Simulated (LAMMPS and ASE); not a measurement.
Interatomic potentials scored against PBE on 6 thermal frames of GeSe4 melt or glass, 70 atoms, from CHGNet MD at 300 K and 0 GPa (started from the quench; its atoms still diffused as in a liquid, though real GeSe4 is a solid glass at 300 K). The cubic cell has an edge of 13.9 Å, against 12.8 Å at the start, so the frames are far less dense than the real glass.

Reference: DFT, PBE, plane waves, the unnamed code's soft norm-conserving pseudopotentials, run with the unnamed code at one k-point, whose own sampling error enters the misses (most for metals); rms force 0.65 eV/Å, static pressure 0.8 GPa, which carries the basis error of a finite cutoff. Potentials ran in LAMMPS and ASE. The frames were drawn by CHGNet 0.3.0, which favours it. The MPtrj networks were trained on PBE and PBE+U, and their training set holds relaxations of crystals, not melts or glasses. Potentials trained on another functional, or fitted to measurement, also carry the gap between that and the reference.

- SevenNet-0: SevenNet-0, trained on MPtrj
- CHGNet 0.3.0: CHGNet 0.3.0, trained on MPtrj (PBE and PBE+U)
- CHGNet r2SCAN: CHGNet transfer-learned on r2SCAN data
- SevenNet-l3i5: SevenNet-l3i5, trained on MPtrj

```tsv
potential	force RMSE (eV/Å)	RMSE over rms force	force correlation	relative energy RMSE (meV/atom)	static pressure miss (GPa)
SevenNet-l3i5	0.31	0.47	0.88	10	+0.1
SevenNet-0	0.40	0.61	0.79	12	-0.4
CHGNet 0.3.0	0.49	0.76	0.67	11	-1.0
CHGNet r2SCAN	0.62	0.95	0.31	11	-1.8
```
